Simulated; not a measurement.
**By hand: formation energy of WB (rock salt, Fm-3m) from the elements**

We look at the formation energy of WB (rock salt, Fm-3m) from the elements. Reaction: B (R-3m) + W (bcc) → WB (rock salt). A negative value means that the right-hand side lies lower. The value is per atom of the solid.

WB (rock salt, Fm-3m), 2 atoms in the cell; this is a structure built by hand that this text hasn't matched to a measured one; spin state with PBE: run without spin. Conventional cell: a = b = c = 4.4702 Å, α = β = γ = 90.00°.

Method: PAW, neutral cells at 0 K with nuclei at rest, on structures from PBE. The program runs with its PAW set soft_1. A dispersion term (D3(BJ), or D4 for r2SCAN) was computed beside these levels and is taken off wherever the name lacks it. The runs are scalar-relativistic, without spin-orbit coupling.

Total energies of the cells in eV, at zero smearing width. They compare only within one column; the weights balance every element.

```tsv
cell	atoms	weight	PBE
WB (rock salt)	2	+12	-10542.12806
B (R-3m)	12	−1	-1870.99274
W (bcc)	1	−12	-10385.92113
```

PBE: 12 × (-10542.12806) − (-1870.99274) − 12 × (-10385.92113) = -3.490 eV; dividing by 24 atoms gives -0.15 eV/atom.

What follows from the PBE value: A formula unit of WB has 2 atoms, so it forms with -0.1454 × 2 = -0.291 eV, or -28.1 kJ/mol at 96.485 kJ/mol per eV.
